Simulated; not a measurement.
## Point defect O vacancy (broken-bond start) in monoclinic ZrO2

The numbers are results of PBE, PAW (plane waves to 420 eV), not measurements. The supercell holds 96 host sites (2×2×2 repeats of the unit cell), with a 2×2×2 shifted k-point sampling for the final energies. Sites at the start: the O(2,4-fold) site; a neighbour pushed 0.95 Å away from the vacancy. Energies of charged states are corrected for periodic images (point charge plus alignment at distant sites). Dielectric constants: PBE linear response of the host. A cell of this size leaves errors of a few tenths of an eV.  Spin–orbit coupling is left out. Each state is the lowest found from its start.

Formation energies E_f are given with the Fermi level at the valence-band maximum. Chemical conditions: O-rich (Δμ(O) = 0.00 eV; only phases computed here count, gases as isolated molecules at 0 K); Zr-rich (Δμ(O) = -5.13 eV; only phases computed here count, gases as isolated molecules at 0 K). Reference phases: O: O2 molecule in a box.

| charge | moment (μB) | point group | largest move off a lattice site (Å) | image correction with alignment (eV) | E_f, O-rich (eV) | E_f, Zr-rich (eV) |
|---|---|---|---|---|---|---|
| +2 | not spin-polarised | C1 | 0.40 | 0.15 | 1.05 | -4.08 |
| +1 | 1.0 | C1 | 0.17 | 0.00 | 3.37 | -1.76 |
| 0 | not spin-polarised | C1 | 0.09 | 0.00 | 5.94 | 0.81 |

Point groups are those of the whole cell at tolerances of 0.03 and 0.1 Å ("near" where only the looser one holds); none is given for unsettled states.

Not the lowest form: the same atoms on another site or from another start ended lower, by 0.64 eV at charge +2; by 0.33 eV at charge +1. The levels below are those of this configuration alone.

Transition levels above the valence-band maximum: ε(+2/+1) = 2.32 eV; ε(+1/0) = 2.57 eV.

Flagged in the runs: a doubtful potential alignment, a host whose relaxation on this sampling wasn't shown to rest, a strain field that reaches the edge of the cell.
